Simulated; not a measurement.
Base system: CsSnI3 in the cubic perovskite structure (space group Pm-3m, No. 221; a = 6.271 Å). Axes: x, y, z lie along the cube axes.

(Cell as relaxed with PBE.)

Levels (PAW, earlier PAW set): PBE (420 eV, no SOC); r2SCAN (500 eV, without spin-orbit coupling).

Each level relaxes its own structure. PBE's unstrained cell keeps a residual pressure of 0.11 GPa, so it is slightly too small; r2SCAN's is below 0.001 GPa.

| base | PBE | r2SCAN |
|---|---|---|
| volume per atom | 49.33 Å³ | 48.25 Å³ |
| lattice parameter a | 6.271 Å | 6.225 Å |
| band gap | 0.45 eV | 0.46 eV |

It is then changed as follows: biaxial strain +1.25 %, plane normal [110], relaxed out of plane (Cartesian); in-plane vectors clamped, the third vector and the atoms free.

```tsv
quantity	PBE	r2SCAN
volume per atom	50.25 Å³	48.96 Å³
shift of the gap caused by the change	+0.04 eV	+0.02 eV
mean in-plane stress (compression positive)	-0.3 GPa	-0.4 GPa
```

PBE's volume per atom lies 1.29 Å³ above r2SCAN's (2.6 %); the in-plane stresses differ by 0.1 GPa, which is no more than the residual pressure in PBE's unstrained cell, so this is not a difference between the functionals. The small difference in the gap shifts is not resolved either, since PBE's strained cell also releases part of that pressure out of plane. Neither level is exact; r2SCAN is the comparison here, not a measurement.

With I present, leaving out spin-orbit coupling can change the band edges. Whether these cells are dynamically stable was not tested. Many cubic perovskites are stable only at high temperature; tilts and polar distortions were not tested.
